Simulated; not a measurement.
Step 1 of the relaxation of N interstitial in epsilon TaN, charge 0: positions (Å) and forces (eV/Å). These are PBE, PAW (plane waves to 420 eV) values and carry that method's errors. 4×4×4 Γ-centred k-points, no spin polarisation. The relaxation began from host sites. No random moves were made, so the site's symmetry is held. Other starts of this defect can end lower.

```
73
Lattice="10.4545 0.0000 0.0000 -5.2273 9.0539 0.0000 0.0000 0.0000 8.7642" Properties=species:S:1:pos:R:3:forces:R:3 pbc="T T T"
Ta     0.0000     0.0000     0.0000   -0.0082    0.0142   -0.0972
Ta     0.0000     3.0180     1.4607    1.1102   -0.0691    0.0000
Ta     2.6136     1.5090     1.4607    0.0288    0.0631    0.0000
N     -1.0257     1.7765     0.0000    0.7031   -1.2178   -1.0562
N      2.0513     0.0000     0.0000    0.0176    0.0134    0.0046
N      1.5880     2.7505     0.0000    0.1132   -0.1155   -0.2162
Ta     0.0000     0.0000     2.9214   -0.0082    0.0142    0.0972
Ta     0.0000     3.0180     4.3821   -0.1265   -0.0352   -0.0386
Ta     2.6136     1.5090     4.3821    0.0078    0.0676    0.0259
N     -1.0257     1.7765     2.9214    0.7031   -1.2178    1.0562
N      2.0513     0.0000     2.9214    0.0176    0.0134   -0.0046
N      1.5880     2.7505     2.9214    0.1132   -0.1155    0.2162
Ta     0.0000     0.0000     5.8428    0.0075   -0.0130    0.0000
Ta     0.0000     3.0180     7.3035   -0.1265   -0.0352    0.0386
Ta     2.6136     1.5090     7.3035    0.0078    0.0676   -0.0259
N     -1.0257     1.7765     5.8428   -0.0064    0.0110    0.0000
N      2.0513     0.0000     5.8428   -0.0327    0.0012    0.0000
N      1.5880     2.7505     5.8428    0.0529    0.0079    0.0000
Ta    -2.6136     4.5270     0.0000   -0.4125    0.7145   -1.2312
Ta    -2.6136     7.5449     1.4607   -0.1147   -0.1148    0.0000
Ta     0.0000     6.0359     1.4607    0.1537   -0.0946    0.0000
N     -3.6393     6.3035     0.0000   -0.1884    0.3263   -0.0014
N     -0.5623     4.5270     0.0000    1.1056    1.1217   -1.0785
N     -1.0257     7.2774     0.0000   -0.0031    0.0224   -0.0290
Ta    -2.6136     4.5270     2.9214   -0.4125    0.7145    1.2312
Ta    -2.6136     7.5449     4.3821   -0.0272   -0.0800   -0.0113
Ta     0.0000     6.0359     4.3821   -0.0039   -0.0947   -0.0091
N     -3.6393     6.3035     2.9214   -0.1884    0.3263    0.0014
N     -0.5623     4.5270     2.9214    1.1056    1.1217    1.0785
N     -1.0257     7.2774     2.9214   -0.0031    0.0224    0.0290
Ta    -2.6136     4.5270     5.8428   -0.0484    0.0838    0.0000
Ta    -2.6136     7.5449     7.3035   -0.0272   -0.0800    0.0113
Ta     0.0000     6.0359     7.3035   -0.0039   -0.0947    0.0091
N     -3.6393     6.3035     5.8428   -0.0236    0.0409    0.0000
N     -0.5623     4.5270     5.8428    0.0400    0.0005    0.0000
N     -1.0257     7.2774     5.8428    0.0099    0.0723    0.0000
Ta     5.2273     0.0000     0.0000    0.0141   -0.0073    0.0429
Ta     5.2273     3.0180     1.4607    0.0051   -0.1804    0.0000
Ta     7.8409     1.5090     1.4607   -0.4953   -0.9960    0.0000
N      4.2016     1.7765     0.0000   -0.0501   -0.0273    0.0004
N      7.2786     0.0000     0.0000    0.0434   -0.1558   -0.2162
N      6.8152     2.7505     0.0000   -1.5243   -0.3967   -1.0785
Ta     5.2273     0.0000     2.9214    0.0141   -0.0073   -0.0429
Ta     5.2273     3.0180     4.3821    0.0840   -0.0440   -0.0091
Ta     7.8409     1.5090     4.3821    0.0937    0.0919   -0.0386
N      4.2016     1.7765     2.9214   -0.0501   -0.0273   -0.0004
N      7.2786     0.0000     2.9214    0.0434   -0.1558    0.2162
N      6.8152     2.7505     2.9214   -1.5243   -0.3967    1.0785
Ta     5.2273     0.0000     5.8428   -0.0412    0.0306    0.0000
Ta     5.2273     3.0180     7.3035    0.0840   -0.0440    0.0091
Ta     7.8409     1.5090     7.3035    0.0937    0.0919    0.0386
N      4.2016     1.7765     5.8428   -0.0057   -0.0537    0.0000
N      7.2786     0.0000     5.8428   -0.0332   -0.0418    0.0000
N      6.8152     2.7505     5.8428   -0.0204   -0.0344    0.0000
Ta     2.6136     4.5270     0.0000   -0.0007   -0.0158    0.0429
Ta     2.6136     7.5449     1.4607   -0.0690    0.0066    0.0000
Ta     5.2273     6.0359     1.4607    0.1568    0.0420    0.0000
N      1.5880     6.3035     0.0000    0.0487    0.0298    0.0004
N      4.6650     4.5270     0.0000   -0.0179    0.0139   -0.0290
N      4.2016     7.2774     0.0000   -0.0204   -0.0085    0.0046
Ta     2.6136     4.5270     2.9214   -0.0007   -0.0158   -0.0429
Ta     2.6136     7.5449     4.3821   -0.0624    0.0270    0.0259
Ta     5.2273     6.0359     4.3821    0.0829   -0.0164   -0.0113
N      1.5880     6.3035     2.9214    0.0487    0.0298   -0.0004
N      4.6650     4.5270     2.9214   -0.0179    0.0139    0.0290
N      4.2016     7.2774     2.9214   -0.0204   -0.0085   -0.0046
Ta     2.6136     4.5270     5.8428   -0.0059    0.0510    0.0000
Ta     2.6136     7.5449     7.3035   -0.0624    0.0270   -0.0259
Ta     5.2273     6.0359     7.3035    0.0829   -0.0164    0.0113
N      1.5880     6.3035     5.8428    0.0493   -0.0220    0.0000
N      4.6650     4.5270     5.8428   -0.0676    0.0275    0.0000
N      4.2016     7.2774     5.8428    0.0153    0.0289    0.0000
N     -1.9466     3.3717     1.4607   -0.4026    0.6973    0.0000
```

The cell's energy here lies 0.61 eV above the relaxed end, reached after 5 steps.
